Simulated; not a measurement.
Data:

```
CELL_PARAMETERS angstrom
      2.45727     0.00000     0.00000
     -1.22864     2.12806     0.00000
      0.00000     0.00000     3.96861
ATOMIC_POSITIONS crystal
  Co 0.66667 0.33333 0.25000
  Co 0.33333 0.66667 0.75000
```

Spin-polarised, with starting moments of sign Co+ Co-.

Calculations: plane-wave PAW DFT at the PBEsol level (unnamed code 420 eV), without spin-orbit coupling. Settings: 22×22×12 k-points, 0.05 eV Fermi–Dirac smearing.

Q: Predict the largest site moment, band gap and space group.

A: Largest site moment: 1.64 μB
Band gap: zero
Space group (of the atoms, moments ignored): P6_3/mmc (No. 194)

The magnetic state is the one reached from the starting moments; the real material's order can differ, and small cells can't hold many antiferromagnetic ones. No phonon test of stability was made. The antiparallel start was not kept: the run ended ferromagnetic, with equal parallel moments on both atoms. The cell was made from Co in the hcp (Mg type) structure (space group P6_3/mmc, No. 194; ferromagnetic) by this change: ↑↓ start, q = (0, 0, 0), 2 atoms.
